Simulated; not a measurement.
Band structure of HfC (P1, 2 atoms in the cell).

```
CELL_PARAMETERS angstrom
      0.00000     2.31714     2.31714
      2.31714     0.00000     2.31714
      2.31714     2.31714     0.00000
ATOMIC_POSITIONS crystal
  Hf 0.99959 0.00199 0.00347
  C  0.50041 0.49801 0.49654
```

Method: PBE (plane waves, PAW).

Settings: kpoints.mp_grid.grid = 10 10 10; hamiltonian.xc = pbe; hamiltonian.pseudopotentials = {kind: paw} (the program's default PAW files); scf.occupations.method = gaussian; scf.occupations.width = 0.0073 Ry; kpoints.band_path.npoints = 8.

The starting cell comes from a database of computed structures (which also holds hypothetical and non-ambient phases and stackings), without a prior relaxation at this level. Its atoms were displaced at random from the sites of space group no. 225. Spin-orbit coupling is off.

Levels in eV from the Fermi level, bands 12 to 18:
```tsv
point	12	13	14	15	16	17	18
Γ	-11.01	0.90	0.92	0.97	1.32	1.38	1.42
X	-10.54	-2.67	-1.90	-0.12	-0.10	5.29	6.73
W	-9.69	-3.07	-2.80	-2.79	3.64	3.64	6.75
K	-9.78	-3.60	-2.81	-1.71	1.54	5.77	6.16
L	-8.49	-6.26	-3.11	-3.11	5.29	5.29	5.75
U	-9.78	-3.60	-2.81	-1.71	1.54	5.76	6.15
```

Bands cross the Fermi level along this path, so the cell is metallic at this level.

Keys are those of the program.
